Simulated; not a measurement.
Data:

Host crystal: cubic SrTiO3, with a band gap (PBE, scalar-relativistic without spin-orbit coupling).

End structure of Li on the 1x1 (100) surface of cubic SrTiO3 (a phase of room or higher temperature, not the 0 K ground state) (cut with top plane 2 O + Ti), one in a 1x1 cell, started at the site 'top O':

```xyz
14
Lattice="3.9368 0.0000 0.0000 0.0000 3.9368 0.0000 0.0000 0.0000 27.0000" Properties=species:S:1:pos:R:3 pbc="T T T"
O      0.0000     1.9684     9.5853
O      1.9684     0.0000     9.5853
Ti     1.9684     1.9684     9.6748
O      1.9684     1.9684    11.5228
Sr     0.0000     0.0000    11.4058
O      0.0000     1.9684    13.5659
O      1.9684     0.0000    13.5235
Ti     1.9684     1.9684    13.4748
O      1.9684     1.9684    15.5239
Sr     0.0000     0.0000    15.4595
O      0.0000     1.9684    17.7238
O      1.9684     0.0000    17.4050
Ti     1.9684     1.9684    17.3409
Li     3.9368     1.9684    19.5495
```

Slab: 14 atoms, 7.8 Å thick at the start under the adsorbate (thin: gaps and levels are the slab's own); k 6x6x1, smearing 0.01 eV, dipole-corrected; 5 atoms held, the rest relaxed; held to the start's symmetry, so lower structures may exist; spin-polarised, ending with about 0.4 μB a cell, a value that depends on the mesh; orders that need a larger cell were not tried, no spin-orbit, no U, no dispersion correction. The slab shows no gap over 0.04 eV on its mesh. At the end Li is bonded to one O (1.83 Å), with 2 Ti as next neighbours at 2.96 Å. In PBE it is, or lies within 0.03 eV of, the lowest of the starts that converged.

A negative adsorption energy means that the adsorbate is more stable on the surface than in its reference.

Question: What is the computed change of the step from the bottom to the top vacuum level, against the clean slab (unnamed code with PBE)?

Answer: -0.68 eV

Question: Give the adsorption energy against an atom of bcc Li at the level PBE.

Answer: 0.065 eV
